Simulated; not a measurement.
## HgS: strain along the normal

HgS (zinc blende, F-43m, 24.540 Å³/atom at rest) under an equal strain ε in the (111) plane with the normal axis free, as in a coherent film. LDA in a plane-wave DFT program (PAW, default set), 420 eV, 10×10×10 Γ-centred mesh, Fermi-Dirac smearing 0.05 eV; ions are relaxed within the symmetry of each cell.

Here s stands for strain and y for normal strain.

| strain (%) | normal strain (%) |
|---|---|
| -2.50 | ? |
| -1.25 | 1.28 |
| -0.83 | 0.84 |
| -0.42 | 0.43 |
| 0.00 | 0.00 |
| 0.42 | -0.41 |
| 0.83 | -0.82 |
| 1.25 | -1.23 |

Fit y of the 7 rows that show it with a straight line. Means: s 0, y 0.013. About the means, the sum of products is -4.8681 and the sum of squares of s is 4.8556; the slope is their ratio. Least squares gives y = 0.013 - 1.0026·s. Residuals (row less fit): 0.014, -0.005, -0.004, -0.013, -0.002, -0.001, 0.010; standard error 0.010 (degrees of freedom: 5). The slope, -1.00 ± 0.00, is the elastic response of the normal axis.

### Question
What does the fit predict for y at s = -2.50, and how far is the calculated value from it?

### Answer
y = 0.013 - 1.0026 × (-2.50) = 2.519%. The calculation gives 2.60%, 0.081% above the prediction (2.1 % of the range of y in the table). The row lies outside the fitted rows, so this is an extrapolation. From the scatter of the fitted rows alone, a prediction at this place has a standard error of 0.016%, so the miss is 5.1 times that.

One order more, fitted to all 13 runs of the series, follows each within 0.01, so the miss is the next term of a smooth law. This level leaves no gap over 0.05 eV at strain -2.50, -1.25, -0.83, -0.42, 0.00, 0.42, 0.83, 1.25, where the mesh may be coarse. HgS is here metacinnabar; cinnabar is the stable form. Rows are the converged runs of the series near zero and its far end; series whose fitted rows scatter by over a few per cent of the range, as at a crossing or softening among them, aren't shown in this form. Most that stay on the fit to the last digits aren't either.
